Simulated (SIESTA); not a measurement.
Band structure of WSi2 (P1, 3 atoms in the cell).

```xyz
3
Lattice="-1.6050 1.6050 3.9150 1.6050 -1.6050 3.9150 1.6050 1.6050 -3.9150" Properties=species:S:1:pos:R:3 pbc="T T T"
Si    -0.0071     0.0057     5.1910
Si    -0.0267    -0.0617     2.6902
W      0.0338     0.0560    -0.0512
```

Level of theory: SIESTA 5.4.2 with GGA PBE, numerical atomic orbitals TZP, PseudoDojo PBE standard norm-conserving potentials (rewritten from UPF to PSML).

Settings: XC.functional = GGA; XC.authors = PBE; potentials = PseudoDojo PBE standard; PAO.BasisSize = TZP; PAO.EnergyShift = 0.01 Ry; MeshCutoff = 350 Ry; kgrid.MonkhorstPack = 7 7 9; OccupationFunction = MP; OccupationMPOrder = 0; ElectronicTemperature = 0.136 eV; MaxSCFIterations = 150; SCF.Mixer.Method = Pulay; SCF.Mixer.Weight = 0.25; SCF.Mixer.History = 8.

The starting cell has typed, rounded lattice constants, without a prior relaxation at this level. Its atoms were displaced at random from the sites of space group no. 139. Spin-orbit coupling is off. Spin polarisation is off. Values carry the incompleteness of an atom-centred basis.

Levels in eV from the Fermi level, bands 8 to 13:
```json
[
 {"point": "Γ", "8": "-3.51", "9": "-2.71", "10": "-2.65", "11": "0.41", "12": "2.87", "13": "3.04"},
 {"point": "X", "8": "-5.27", "9": "-4.75", "10": "-3.28", "11": "-1.95", "12": "2.92", "13": "3.02"},
 {"point": "Y", "8": "-4.99", "9": "-3.84", "10": "-3.14", "11": "-2.50", "12": "2.14", "13": "2.23"},
 {"point": "S", "8": "-3.13", "9": "-2.88", "10": "-2.38", "11": "-0.31", "12": "1.91", "13": "2.45"},
 {"point": "Z", "8": "-2.36", "9": "-0.80", "10": "-0.66", "11": "-0.37", "12": "-0.32", "13": "0.68"},
 {"point": "S1", "8": "-3.13", "9": "-2.88", "10": "-2.38", "11": "-0.31", "12": "1.91", "13": "2.45"},
 {"point": "N", "8": "-4.75", "9": "-3.06", "10": "-2.68", "11": "-0.42", "12": "2.65", "13": "3.43"},
 {"point": "P", "8": "-6.24", "9": "-2.87", "10": "-2.53", "11": "-2.51", "12": "0.33", "13": "2.92"},
 {"point": "Y1", "8": "-4.96", "9": "-3.86", "10": "-3.14", "11": "-2.50", "12": "2.12", "13": "2.26"}
]
```

Bands cross the Fermi level along this path, so the cell is metallic at this level.

Higher empty bands are left out: an atom-centred basis made for the valence describes them poorly.
